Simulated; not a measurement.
A relaxation of the atoms of CdTe (R3m, 2 atoms in the cell) with the program.

Method: PBE (plane waves, PAW).

The change in words: one atom moved by 0.15 angstrom; relax: default → atoms; relax.f_tol: default → 0.02 eV/Å. Reference geometry:
```yaml
crystal:
  lattice:
    - [0.00000, 3.24972, 3.24972]
    - [3.24972, 0.00000, 3.24972]
    - [3.24972, 3.24972, 0.00000]
  atoms:
    - { symbol: Cd, position: [0.00000, 0.00000, 0.00000] }
    - { symbol: Te, position: [0.25000, 0.25000, 0.25000] }
```

Reference input (self-consistent single point, DFT, PBE, plane waves, default PAW files): basis.ecutwfc = 420 eV; kpoints.mp_grid.grid = 7 7 7; hamiltonian.xc = pbe; hamiltonian.pseudopotentials = {kind: paw} (the program's default PAW files); scf.occupations.method = fermi_dirac; scf.occupations.width = 0.05 eV. This run's input differs from it in these lines:

```diff
@@ -7,3 +7,3 @@
   atoms:
-    - { symbol: Cd, position: [0.000000, 0.000000, 0.000000] }
+    - { symbol: Cd, position: [0.013325, 0.013325, 0.013325] }
     - { symbol: Te, position: [0.250000, 0.250000, 0.250000] }
@@ -18,2 +18,4 @@
   occupations: { method: fermi_dirac, width: 0.05 }
+relax:
+  f_tol: 0.02
 output:
```

Output, abridged:

```
   [... SCF lines of the steps left out ...]
relax step   1: F+E_penalty+E_count = -15235.25074655 eV  Δ(F+E_penalty+E_count) = +0.000e0 eV  max|allowed force component| = 5.228e-1 eV/Å  Δτ_max = 0.0000 Å  (6 SCF iters, dr2 threshold 1.00e-5 eV, accepted)
relax step   2: F+E_penalty+E_count = -15235.30395321 eV  Δ(F+E_penalty+E_count) = -5.321e-2 eV  max|allowed force component| = 1.490e-1 eV/Å  Δτ_max = 0.1072 Å  (5 SCF iters, dr2 threshold 1.71e-5 eV, accepted)
relax step   3: F+E_penalty+E_count = -15235.31258372 eV  Δ(F+E_penalty+E_count) = -8.631e-3 eV  max|allowed force component| = 1.803e-3 eV/Å  Δτ_max = 0.0318 Å  (4 SCF iters, dr2 threshold 1.39e-6 eV, accepted)
relax step   4: F+E_penalty+E_count = -15235.31258395 eV  Δ(F+E_penalty+E_count) = -2.312e-7 eV  max|allowed force component| = 1.927e-3 eV/Å  Δτ_max = 0.0000 Å  (3 SCF iters, accepted)
the relaxation is at rest under the 6 symmetry operations that the run kept from its start: a minimum is not shown …
Stability not checked: this state was not tested for a lower state beside it, because too few of the mixer's solves of this state at the end of the SCF gave a …
Free energy (F): -15235.312584 eV
Internal energy: -15235.312578 eV  (E = F + TS)
E sigma→0 (E₀):  -15235.312581 eV
Entropy (-TS):   -0.000006 eV (-0.003 meV/atom)
Fermi energy:    7.746372 eV
--- Forces (eV/Å), atoms counted from 1 ---
  atom   1  Cd     0.00192963     0.00192963     0.00192963
   [... lines left out ...]
--- Relaxed structure (4 steps of the walk, 4 accepted, 0 SCFs on fresh bases) ---
  F+E_penalty+E_count = -15235.31258395 eV   max|allowed force component| = 1.927e-3 eV/Å
  atoms:
    - { symbol: Cd, position: [0.006629257742339398, 0.006629257742339398, 0.006629257742339398] }
    - { symbol: Te, position: [0.2566957422576606, 0.2566957422576606, 0.2566957422576606] }
```

The run converged.  The full log also holds: “iter 4 did not close the SCF: its close was put off for the readings that it lacked (scf_convergence_deferred on its scf_iter line)”. The full log also holds: “iter 5 did not close the SCF: its close was put off for the readings that it lacked (scf_convergence_deferred on its scf_iter line)”.

Summary of the result:
- Free energy E − TS (on the zero of these files): -15235.3126 eV
- Gap on the k-point mesh: 0.75 eV
- Pressure: 2.18 GPa
- Largest force (vector length): 0.003 eV/Å
- Relaxation steps: 4

The starting cell has typed, rounded lattice constants, without a prior relaxation at this level. Its lattice was rescaled by up to half a per cent. For this run, on top of that: one atom moved by 0.15 angstrom. Spin-orbit coupling is off. The relaxation keeps the symmetry of its start, so its end need not be a minimum. The program's pressure includes its estimate of the finite-basis (Pulay) stress.

Keys are those of the program.
